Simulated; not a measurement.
Consider GaP in the zinc blende structure (space group F-43m, No. 216; a = 5.5060 Å).

Method: PBE (PAW, no spin-orbit coupling).

For the base:

```
Property                      Value
-------------------  --------------
Electron mass        0.10 mₑ (at Γ)
Lattice parameter a         5.506 Å
```

Modification: cell and atoms relaxed at a pressure of 0.9 GPa.

Problem. Predict the new electron mass.

Solution. The electron mass becomes 1.8 mₑ along k, 0.13 mₑ across (at L) (base: 0.10 mₑ (at Γ)). The conduction band minimum moves from Γ to L, so the two masses belong to different valleys. This switch is PBE's result: real GaP has its conduction band minimum near X.

Problem. How does this affect the lattice parameter a?

Solution. The lattice parameter a shrinks by 0.021 Å to 5.485 Å.

Load acts through the strain it causes; cell and atoms are relaxed under it. Masses are band curvatures over ±0.01 Å⁻¹ around the edge. Along k means along the line from Γ to the band edge. No phonon test of stability was made.
